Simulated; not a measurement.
AlAs with two functionals, tensor shear ε_yz = −0.72 %

The reference is AlAs in the zinc blende structure (space group F-43m, No. 216; a = 5.7284 Å). Axes: x, y, z lie along the cube axes.

(Cell as relaxed with PBE.)

Levels (PAW): PBE (420 eV, without spin-orbit coupling); PBEsol (420 eV, without spin-orbit coupling).

Each level relaxes its own structure.

| base | PBE | PBEsol |
|---|---|---|
| volume per atom | 23.50 Å³ | 22.84 Å³ |
| lattice parameter a | 5.728 Å | 5.675 Å |
| band gap | 1.50 eV | 1.34 eV |

One thing is altered: a pure shear with ε_yz = ε_zy = -0.0072; the atoms relax in the strained cell.

| quantity | PBE | PBEsol |
|---|---|---|
| shortest interatomic distance | 2.475 Å | 2.453 Å |
| valley order (the lowest conduction-band minima on the path, energy above the VBM, named in the base's zone) | X along [100] 1.43 eV; X along [001] 1.45 eV; Γ 1.71 eV; L along [111] 1.90 eV | X along [100] 1.27 eV; X along [001] 1.28 eV; Γ 1.84 eV; L along [111] 1.93 eV |

PBE's shortest interatomic distance lies 0.0227 Å above PBEsol's (0.9 %); both order the valleys alike. Neither level is exact; PBEsol is the comparison here, not a measurement.

Whether these cells are dynamically stable was not tested.
